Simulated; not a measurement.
CsCl-type AlPd (structure not from a measured cell)

These are r²SCAN+rVV10 (plane waves, PAW) values and carry that method's errors.

Run with plane-wave cutoff 560 eV, 18×18×18 k mesh, Fermi–Dirac smearing 0.05 eV, scalar-relativistic PAW data made under PBE.

Cell: relaxed at this level.

```
Property                    Value
------------------  -------------
band gap            zero (no gap)
lattice constant a        3.044 Å
```

Note: the relaxation could not lower the start's symmetry, so the cell can be a saddle point above a distorted one.

Spin–orbit coupling is not included.
